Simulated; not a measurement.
**Effect of biaxial strain +1.67 %, plane normal [111], relaxed out of plane on Sn**

The reference is Sn in the diamond structure (space group Fd-3m, No. 227; a = 6.656 Å; relaxed with 0.1 eV smearing). Axes: x, y, z lie along the cube axes.

Now apply this change: biaxial strain +1.67 %, plane normal [111], relaxed out of plane (Cartesian); in-plane vectors clamped, the third vector and the atoms free.

Level of theory: DFT with PBE, PAW potentials and a 420 eV plane-wave cutoff, scalar-relativistic without spin-orbit coupling. Settings: 15×15×15 k-points, 0.1 eV Fermi–Dirac smearing.

- Volume per atom = 37.76 Å³ (base 36.86 Å³)
- Space group = R-3m (No. 166) (base Fd-3m (No. 227))
- Energy relative to the base (free energy F) = +4.8 meV/atom
- Pressure (mean of the normal stresses, compression positive) = -0.8 GPa (base 0.0 GPa)
- Band gap = zero (base zero)
- Out-of-plane strain = -0.91 %
- Ratio −ε⊥/ε∥ = 0.54

Final structure (turned so that z lies along the plane normal):

```xyz
2
Lattice="4.7852 0.0000 0.0000 2.3926 4.1441 0.0000 2.3926 -1.3814 3.8080" Properties=species:S:1:pos:R:3 pbc="T T T"
Sn     0.0000     0.0000    -0.0161
Sn     4.7852     0.0000     2.8721
```

Cost of the whole job for the changed cell (relaxation, final SCF and bands): around 2.3 core-minutes (rough).

No phonon test of stability was made.
